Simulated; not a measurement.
## Pulling apart rock-salt SrO on a (110) plane

A periodic column of 14 atoms of rock-salt SrO on a (110) plane, 12.9 Å high with a cross-section of 19.09 Å², is opened rigidly by δ between two planes (OSr and OSr) that lie 1.84 Å apart in the crystal; no atom relaxes. E is the energy per area over the closed crystal. It reaches 2.59 J/m² at δ = 3.5 Å and 2.675 J/m² at 7 Å, which is taken as W, the work of separation into unrelaxed faces. Rose's binding relation, made for metals, has E = W·[1 - (1 + t)·exp(-t)] with t = δ/λ, so each row gives a t, and t should be a line through zero in δ. At large t a small error in W moves t much: 1 % in W is about 0.05 at t = 3. The numbers are results of PBE (plane waves to 420 eV, PAW), not measurements. All rows share a 8×6×3 k mesh and Fermi-Dirac smearing of 0.05 eV (energies taken to zero smearing), without spin polarisation or spin-orbit coupling.

```csv
δ (Å),t,E (J/m²)
0.30,0.44,0.196
0.45,0.67,0.386
0.60,0.89,0.602
0.80,1.20,0.898
1.00,1.50,1.182
1.70,?,?
```

The 5 complete rows are fitted with a straight line, t against δ. With u = δ - 0.63, the rows have u = -0.33000, -0.18000, -0.03000, 0.17000, 0.37000. Means: u 0, t 0.940. About the means, the sum of products is 0.46650 and the sum of squares of u is 0.30800; the slope is their ratio. Least squares gives t = 0.940 + 1.515·u. Residuals (row less fit): 0.000, 0.003, -0.005, 0.002, -0.001; standard error 0.003 (degrees of freedom: 3). The slope gives λ = 0.66 Å, and the line's value at δ = 0 is -0.01, where the relation has zero. The relation's largest opening stress is W/(e·λ) = 2.675/(2.718 × 0.66) × 10 = 15 GPa; the steepest step between computed openings has 15 GPa.

Estimate the missing t (δ = 1.70); what did the run itself give?

u = 1.07000, so t = 0.940 + 1.515 × 1.07000 = 2.561. The calculation gives 2.56, which the fit meets to the printed digits. The row lies outside the fitted rows, so this is an extrapolation.

 Openings of 0.15, 1.3, 2.2 and 2.8 Å were run too and aren't shown. Only series are tabulated where E rises all the way to W of 0.6 J/m² or more and the shown t lie near a line through zero, so the table doesn't show how often the relation holds.

In energy, the predicted t means E = 2.675 × [1 - (1 + 2.56)·exp(-2.56)] = 1.94 J/m², against 1.94 J/m² from the run.

Each row is one calculation, so residuals can be the form's limits or numerical noise.
